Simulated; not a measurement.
## GeSe2: pressure series

Base system: GeSe2 (space group P2_1/c, No. 14; a = 6.5131 Å, b = 5.6014 Å, c = 7.5199 Å, α = 90.00°, β = 91.50°, γ = 90.00°; a model cell, its experimental status unchecked).

Cell and atoms are relaxed at each pressure.

All numbers come from PBEsol (PAW, scalar-relativistic without spin-orbit coupling).

| P (GPa) | V (Å³/atom) |
|---|---|
| -2.00 | 24.401 |
| -1.00 | 23.478 |
| 0.30 | 22.691 |
| 0.71 | 22.487 |
| 1.51 | 22.104 |
| 3.00 | 21.482 |
| 5.00 | 20.689 |
| 7.50 | 19.893 |
| 10.00 | 19.203 |

**Question.** Fit a third-order Birch–Murnaghan equation of state.

**Answer.** Least squares on P(V) = (3B₀/2)[(V₀/V)^(7/3) − (V₀/V)^(5/3)]·[1 + (3/4)(B₀′ − 4)((V₀/V)^(2/3) − 1)] gives V₀ = 22.92 Å³/atom, B₀ = 39 GPa and B₀′ = 4.3.

Load acts through the strain it causes; cell and atoms are relaxed under it. Stability against distortions was not tested. No other phases were tried under pressure. All final runs are without spin polarisation.
